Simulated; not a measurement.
The parent structure is ZnS in the zinc blende structure (space group F-43m, No. 216; a = 5.3566 Å). Axes: x, y, z lie along the cube axes.

The values are results of PBEsol/PAW, scalar-relativistic without spin-orbit coupling, not measurements.

Now apply this change: the cell is compressed by 3.00 % along z with no lateral relaxation; the atoms relax in the strained cell.

**Question.** Predict the stress tensor and what it implies for the stiffness.

**Answer.** Stress of the strained cell less that of the base (GPa, compression positive):
```
   2.15    0.00    0.00
   0.00    2.15    0.00
   0.00    0.00    3.32
```

Then −Δσ_ii/ε with ε = -0.0300 gives secant stiffness values (nonlinear terms included at this strain): C33 ≈ 111 GPa, C13 ≈ 72 GPa and C23 ≈ 72 GPa.

As a check, the harmonic strain energy −½ V₀ Δσ:ε is 6.0 meV/atom; the computed energy rise is 5.9 meV/atom.

No phonon test of stability was made.
